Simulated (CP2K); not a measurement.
**Worked example: self-consistent single point of PbTe (I4mm, 2 atoms in the cell) in CP2K**

Level of theory: PBE, GPW, DZVP-MOLOPT-SR-GTH basis, GTH-PBE potentials (GTH_POTENTIALS) (CP2K 2026.2).

This input was run:

```
&GLOBAL
  PROJECT run
  RUN_TYPE ENERGY_FORCE
  PRINT_LEVEL LOW
&END GLOBAL
&FORCE_EVAL
  METHOD Quickstep
  STRESS_TENSOR ANALYTICAL
  &DFT
    BASIS_SET_FILE_NAME BASIS_MOLOPT
    POTENTIAL_FILE_NAME GTH_POTENTIALS
    &QS
      METHOD GPW
      EPS_DEFAULT 1E-10
    &END QS
    &MGRID
      CUTOFF 400
      REL_CUTOFF 50
      NGRIDS 5
    &END MGRID
    &SCF
      SCF_GUESS ATOMIC
      EPS_SCF 1E-6
      MAX_SCF 100
      ADDED_MOS 4
      &DIAGONALIZATION
        ALGORITHM STANDARD
      &END DIAGONALIZATION
      &MIXING
        METHOD BROYDEN_MIXING
        ALPHA 0.2
        NBUFFER 12
        BETA 1
      &END MIXING
      &SMEAR ON
        METHOD FERMI_DIRAC
        ELECTRONIC_TEMPERATURE [K] 580.23
      &END SMEAR
    &END SCF
    &KPOINTS
      SCHEME MONKHORST-PACK 3 3 3
    &END KPOINTS
    &XC
      &XC_FUNCTIONAL PBE
      &END XC_FUNCTIONAL
    &END XC
    &PRINT
      &MO
        EIGENVALUES T
        OCCUPATION_NUMBERS T
        NDIGITS 8
        FILENAME mo
        &EACH
          QS_SCF 0
        &END EACH
        ADD_LAST NUMERIC
      &END MO
      &MULLIKEN OFF
      &END MULLIKEN
    &END PRINT
  &END DFT
  &SUBSYS
    &CELL
      A 4.55420600 0.00000000 0.00000000
      B 2.27710300 3.94405800 0.00000000
      C 2.27710300 1.31468600 3.71849400
      PERIODIC XYZ
    &END CELL
    &COORD
      SCALED
      Te       0.50776300     0.50776300     0.49223700
      Pb       0.00000000     0.00000000     0.00000000
    &END COORD
    &KIND Te
      BASIS_SET DZVP-MOLOPT-SR-GTH-q6
      POTENTIAL GTH-PBE-q6
    &END KIND
    &KIND Pb
      BASIS_SET DZVP-MOLOPT-SR-GTH-q4
      POTENTIAL GTH-PBE-q4
    &END KIND
  &END SUBSYS
  &PRINT
    &FORCES ON
    &END FORCES
    &STRESS_TENSOR ON
    &END STRESS_TENSOR
  &END PRINT
&END FORCE_EVAL
```

Output (repeated stretches shortened):

```
 GLOBAL| Method name                                                        CP2K
 GLOBAL| Project name                                                        run
 GLOBAL| Run type                                                   ENERGY_FORCE

 TOTAL NUMBERS AND MAXIMUM NUMBERS

  Total number of            - Atomic kinds:                                   2
                             - Atoms:                                          2
                             - Shell sets:                                     2
                             - Shells:                                        10
                             - Primitive Cartesian functions:                 10
                             - Cartesian basis functions:                     28
                             - Spherical basis functions:                     26

  Maximum angular momentum of- Orbital basis functions:                        2
                             - Local part of the GTH pseudopotential:          0
                             - Non-local part of the GTH pseudopotential:      4

 SCF PARAMETERS         Density guess:                                    ATOMIC
                        max_scf:                                             100
                        max_diis:                                              4
                        eps_scf:                                        1.00E-06
                        eps_diis:                                       1.00E-01
                        eps_eigval:                                     1.00E-05
                        level_shift [a.u.]:                             0.000000
                        added MOs                                         4    0
                        Mixing method:                            BROYDEN_MIXING
                                                charge density mixing in g-space
                        Smear method:                                FERMI_DIRAC
                        Electronic temperature [K]:                        580.2
                        Electronic temperature [a.u.]:                  1.84E-03
                        Accuracy threshold:                             1.00E-10
                        No outer SCF

 Extrapolation method: initial_guess

 Number of electrons:                                                         10
 Number of occupied orbitals:                                                  5
 Number of molecular orbitals:                                                 9

 Number of orbital functions:                                                 26
 Number of independent orbital functions:                                     26

 SCF WAVEFUNCTION OPTIMIZATION

  Step     Update method      Time    Convergence         Total energy    Change
     1 NoMix/Diag. 0.20E+00      -     2.06198457       -11.8036517798 -1.18E+01
     2 Broy./Diag. 0.20E+00      -     0.02129138       -11.6941556469  1.09E-01
     3 Broy./Diag. 0.20E+00      -     0.08840480       -11.7231431385 -2.90E-02
     4 Broy./Diag. 0.20E+00      -     0.00573328       -11.7947786758 -7.16E-02
     5 Broy./Diag. 0.20E+00      -     0.00512012       -11.7714870803  2.33E-02
     6 Broy./Diag. 0.20E+00      -     0.00035816       -11.7713358279  1.51E-04
     7 Broy./Diag. 0.20E+00      -     0.00047748       -11.7666928273  4.64E-03
     8 Broy./Diag. 0.20E+00      -     0.00002120       -11.7665848429  1.08E-04
     9 Broy./Diag. 0.20E+00      -     0.00005558       -11.7665067902  7.81E-05
    10 Broy./Diag. 0.20E+00      -     0.00000258       -11.7665324996 -2.57E-05
    11 Broy./Diag. 0.20E+00      -     0.00000716       -11.7665285205  3.98E-06
    12 Broy./Diag. 0.20E+00      -     0.00000048       -11.7665330257 -4.51E-06

  *** SCF run converged in    12 steps ***

  Electronic density on regular grids:        -10.0000000000        0.0000000000
  Core density on regular grids:                9.9999999964       -0.0000000036
  Total charge density on r-space grids:       -0.0000000036
  Total charge density g-space grids:          -0.0000000036

  Overlap energy of the core charge distribution:               0.00000000001453
  Self energy of the core charge distribution:                -24.97092569745606
  Core Hamiltonian energy:                                      5.08279749195554
  Hartree energy:                                              10.93969368562827
  Exchange-correlation energy:                                 -2.81809850557201
  Electronic entropic energy:                                  -0.00000000027100
  Fermi energy:                                                 0.16040144727814

  Total energy:                                               -11.76653302570072
  Total energy (extrapolated to T->0):                        -11.76653302556522

 ENERGY| Total FORCE_EVAL ( QS ) energy [hartree]            -11.766529593330052

 FORCES| Atomic forces [hartree/bohr]
 FORCES|   Atom     x               y               z               |f|
 FORCES|      1  1.09285761E-04  6.30981999E-05 -8.92786660E-05   1.54581502E-04
 FORCES|      2 -1.11931123E-04 -6.46254985E-05  9.13912996E-05   1.58295297E-04
 FORCES| Sum    -2.64536166E-06 -1.52729869E-06  2.11263364E-06
 FORCES| Total atomic force                                       3.71400061E-06

 STRESS| Analytical stress tensor [bar]
 STRESS|                        x                   y                   z
 STRESS|      x        2.60415975486E+04   3.45262863397E+02  -4.88273168829E+02
 STRESS|      y        3.45262863397E+02   2.56429434969E+04  -2.81899556544E+02
 STRESS|      z       -4.88273168829E+02  -2.81899556544E+02   2.58422436594E+04
 STRESS| 1/3 Trace                                             2.58422615683E+04
```

The run converged in 12 iterations.

The starting cell has typed, rounded lattice constants, without a prior relaxation at this level. Its lattice was rescaled by up to half a per cent. One atom was moved a little off its site on purpose. Values carry the incompleteness of an atom-centred basis.
